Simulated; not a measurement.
Surface energy of the (210) surface of bcc Na in its 1x1 cell, outermost plane spacing 0.94 Å in the ideal cut, worked from total energies, which count from the potentials' own zero.

Computed with PBE (plane waves to 420 eV, PAW).

Slab: 12 atoms, 10.3 Å thick at the start (thin: gaps and levels are the slab's own); k 9x4x1, smearing 0.1 eV, dipole-corrected; all atoms relaxed; symmetry of the start imposed; no spin, no spin-orbit, no U.

| quantity | value |
|---|---|
| slab, Na12 | -17835.8990 eV |
| bulk cell, Na, on the slab's in-plane mesh | -1486.4167 eV |
| area of one face | 39.444 Å² |

Task: What surface energy follows, as the mean over the slab's two faces?

Result: the slab holds N = 12 bulk cells, so E(slab) − N·E(bulk) = 1.102 eV (from the energies before rounding, so the last digit can differ from the table's). Divided by 2A = 78.89 Å² this is 14.0 meV/Å², and with 1 eV/Å² = 16.02 J/m², γ = 0.22 J/m².
